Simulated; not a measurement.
The starting structures come from a database of crystals and need not be the phases stable at ambient conditions.

 Where the default PAW files enter, the runs use the earlier of the program's two default sets.

Input:

```
CELL_PARAMETERS angstrom
      5.09813     0.00000     0.00000
      0.00000     5.27144     0.00000
      0.00000     0.00000    10.09309
ATOMIC_POSITIONS crystal
  Zr 0.24695 0.96590 0.38445
  Zr 0.75305 0.03410 0.61555
  Zr 0.25305 0.46590 0.61555
  Zr 0.74695 0.53410 0.38445
  Zr 0.74695 0.03410 0.11555
  Zr 0.25305 0.96590 0.88445
  Zr 0.75305 0.53410 0.88445
  Zr 0.24695 0.46590 0.11555
  O  0.37219 0.62529 0.28992
  O  0.62781 0.37471 0.71008
  O  0.12781 0.12529 0.71008
  O  0.87219 0.87471 0.28992
  O  0.87219 0.37471 0.21008
  O  0.12781 0.62529 0.78992
  O  0.62781 0.87471 0.78992
  O  0.37219 0.12529 0.21008
  O  0.00254 0.26123 0.47759
  O  0.99746 0.73877 0.52241
  O  0.49746 0.76123 0.52241
  O  0.50254 0.23877 0.47759
  O  0.50254 0.73877 0.02241
  O  0.49746 0.26123 0.97759
  O  0.99746 0.23877 0.97759
  O  0.00254 0.76123 0.02241
```

Space group of this cell: Pbca. The cell is taken as given.

These are r2SCAN (plane waves, PAW) values and carry that method's errors.

The current runs along the normal of the first two printed vectors; no spin-orbit coupling. Scaled by the factor s: the length along the current (ions clamped). Meshes 6×6×4 and 6×6 across the current in all rows.

| s | mean pressure (GPa) | slowest mid-gap decay constant κ (1/Å) |
|---|---|---|
| 0.97 | 8.3 | ? |
| 1.00 | -0.2 | 0.402 |
| 1.03 | -7.4 | 0.392 |

**Question.** Take the slope of the slowest mid-gap decay constant κ against ln s from the two given rows, extrapolate to s = 0.97, and say what the run there gives.

**Answer.** Slope = (0.392 − 0.402) / ln 1.03 = -0.338 1/Å. The line gives 0.402 + (-0.338) × ln 0.97 = 0.412 1/Å. The run gives 0.411 1/Å, which agrees with the line: the difference is no larger than the uncertainty from rounding and from reading κ at mid-gap off energies about 0.2 eV apart.
